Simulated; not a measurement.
Start of a relaxation of (Hf,Ta)O(O,N) alloy cell HfTaNO3 (polar orthorhombic (Pca2_1) start), prepared with a machine-learned potential:

```
CELL_PARAMETERS angstrom
     -0.00233     4.99453     5.03752
     -0.00432    -5.01442     5.05731
      5.22956    -5.00343     0.00645
ATOMIC_POSITIONS crystal
  Hf 0.27332 0.97276 0.03283
  Hf 0.76700 0.46903 0.03139
  Ta 0.20617 0.53622 0.95501
  Ta 0.72346 0.01998 0.98222
  Ta 0.75330 0.99277 0.47147
  Hf 0.23651 0.50200 0.46886
  Ta 0.75299 0.50057 0.52782
  Hf 0.25470 0.98709 0.53676
  O  0.41095 0.96834 0.37031
  O  0.90888 0.46426 0.37697
  O  0.23165 0.65071 0.64245
  O  0.71882 0.15968 0.62110
  O  0.52080 0.34660 0.12129
  O  0.02982 0.84298 0.13027
  O  0.08592 0.29940 0.85884
  O  0.59606 0.79522 0.87554
  N  0.84104 0.64628 0.72279
  O  0.34990 0.15231 0.73517
  N  0.89023 0.09501 0.26317
  O  0.40309 0.58660 0.27723
  N  0.11205 0.87156 0.77555
  O  0.61487 0.37339 0.76411
  N  0.63842 0.85022 0.23306
  O  0.13203 0.36903 0.22579
```

These are r2SCAN (plane waves to 500 eV, PAW) values and carry that method's errors. Scalar-relativistic, without spin–orbit coupling; the runs are not spin-polarised. Its k-point mesh 4×4×4, Fermi–Dirac width 0.01 eV.

Held fixed: nothing of the cell; free forces relaxed under 0.03 eV/Å.

Question: What does it relax into, and how much energy is released?

Answer: The energy falls by 0.143 eV, and the end has space group P1.

```
CELL_PARAMETERS angstrom
     -0.00728     4.93118     4.99387
     -0.00254    -4.99095     5.05328
      5.19213    -4.96353     0.02459
ATOMIC_POSITIONS crystal
  Hf 0.27420 0.97332 0.03124
  Hf 0.76500 0.47093 0.02622
  Ta 0.20396 0.53807 0.95193
  Ta 0.72517 0.02046 0.98069
  Ta 0.75098 0.99381 0.46845
  Hf 0.23788 0.50199 0.46972
  Ta 0.75110 0.50019 0.52475
  Hf 0.25165 0.99042 0.53422
  O  0.41061 0.96751 0.37043
  O  0.90873 0.46050 0.37836
  O  0.23902 0.64991 0.64723
  O  0.72054 0.15790 0.62829
  O  0.52265 0.33992 0.13028
  O  0.03038 0.83910 0.13448
  O  0.08489 0.30208 0.85707
  O  0.60015 0.79575 0.87782
  N  0.83853 0.64791 0.72053
  O  0.34867 0.15241 0.73593
  N  0.89148 0.09411 0.26119
  O  0.40231 0.58818 0.27454
  N  0.10675 0.87338 0.77289
  O  0.61360 0.37452 0.76332
  N  0.64100 0.84917 0.23486
  O  0.13274 0.37046 0.22555
```
